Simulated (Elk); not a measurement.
## Short convergence ladders for HgTe (R3m, 2 atoms in the cell)

```
CELL_PARAMETERS angstrom
      0.00000     3.21385     3.21385
      3.21385     0.00000     3.21385
      3.21385     3.21385     0.00000
ATOMIC_POSITIONS crystal
  Hg 0.00449 0.00449 0.00449
  Te 0.25000 0.25000 0.25000
```

Base method: PBEsol, all-electron FP-LAPW, Elk's shipped species files, LAPW+lo basis in Elk.

Base settings: xctype = 22; rgkmax = 7.5; stype = 3; swidth = 0.000367493 Ha; ngridk = 3 3 3; gmaxvr = 16 1/bohr; nxoapwlo = 1; rmtscf = 0.9.

**The k-point mesh**

The second cell is the first with its lattice scaled by 0.98.

Only quantities that move along the ladder and can be compared are tabulated.

```tsv
ngridk	free energy less the last step's (meV/atom)	energy of the compressed cell less the first (meV/atom)
2 2 2	709.89	112.78
3 3 3	173.25	49.89
4 4 4	52.13	39.99
5 5 5	21.24	36.30
6 6 6	12.26	37.79
7 7 7	1.89	42.86
8 8 8	0.00	40.35
```

Coarsest ngridk that holds the energy of the compressed cell less the first within 2 meV/atom: not settled: the last two steps still differ by 2.5 meV/atom, over half the tolerance, so the ladder does not show it.

Coarsest ngridk that holds the free energy within 5 meV/atom of the last step, with all finer ones: 7 7 7; the step before is off by 12 meV/atom.

**The k-point mesh at a smearing width of 0.02 eV**

In this ladder: swidth = 0.000734986 Ha.

Only quantities that move along the ladder and can be compared are tabulated.

```csv
ngridk,free energy less the last step's (meV/atom)
3 3 3,172.65
4 4 4,51.93
5 5 5,21.12
7 7 7,1.86
8 8 8,0.00
```

Coarsest ngridk that holds the free energy within 5 meV/atom of the last step, with all finer ones: 7 7 7; the step before is off by 21 meV/atom.

**The k-point mesh at a smearing width of 0.3 eV**

In this ladder: swidth = 0.0110248 Ha.

Only quantities that move along the ladder and can be compared are tabulated.

```tsv
ngridk	free energy less the last step's (meV/atom)
3 3 3	145.35
4 4 4	39.93
5 5 5	15.33
7 7 7	0.91
8 8 8	0.00
```

Coarsest ngridk that holds the free energy within 2 meV/atom of the last step, with all finer ones: 7 7 7; the step before is off by 15 meV/atom.

On the base run: the starting cell has typed, rounded lattice constants, without a prior relaxation at this level. Its lattice was rescaled by up to half a per cent. One atom was moved a little off its site on purpose. Values depend on the basis (sphere radii, cutoffs, local orbitals), which need not be converged. The run gives no clean gap (levels at the Fermi energy touch, overlap or are partly filled at this smearing), which alone does not show that the compound is a metal. Without a gap this mesh is coarse (it stands for a supercell whose shortest vector is 14 Å).
